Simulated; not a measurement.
(MgO)6/(LiF)6 rock salt (001) superlattice on MgO, space group P4/nmm.

```
CELL_PARAMETERS angstrom
      3.00776     0.00000     0.00000
      0.00000     3.00776     0.00000
      0.00000     0.00000    24.60741
ATOMIC_POSITIONS crystal
  Mg 0.00000 0.00000 0.00068
  O  0.50000 0.50000 0.99948
  Mg 0.50000 0.50000 0.08635
  O  0.00000 0.00000 0.08656
  Mg 0.00000 0.00000 0.17293
  O  0.50000 0.50000 0.17286
  Mg 0.50000 0.50000 0.25930
  O  0.00000 0.00000 0.25936
  Mg 0.00000 0.00000 0.34588
  O  0.50000 0.50000 0.34567
  Mg 0.50000 0.50000 0.43155
  O  0.00000 0.00000 0.43275
  Li 0.00000 0.00000 0.51477
  F  0.50000 0.50000 0.51677
  Li 0.50000 0.50000 0.59654
  F  0.00000 0.00000 0.59608
  Li 0.00000 0.00000 0.67606
  F  0.50000 0.50000 0.67622
  Li 0.50000 0.50000 0.75617
  F  0.00000 0.00000 0.75600
  Li 0.00000 0.00000 0.83569
  F  0.50000 0.50000 0.83615
  Li 0.50000 0.50000 0.91746
  F  0.00000 0.00000 0.91546
```

Computed with PBE (plane waves to 420 eV, PAW). No spin–orbit coupling; PBE gaps are too small against experiment. Its k-point mesh 8×8×1, Fermi–Dirac width 0.01 eV.

Q: List the levels next to the gap at Γ of this cell's own (folded) zone, from the top of the valence band (the table ends after a fixed count of bands, which can cut a degenerate set).

A: 
| band | E − E_v (eV) |
|---|---|
| v4 | -0.150 |
| v3 | -0.150 |
| v2 | 0.000 |
| v1 | 0.000 |
| c1 | 4.715 |
| c2 | 5.317 |
| c3 | 5.780 |
| c4 | 6.502 |
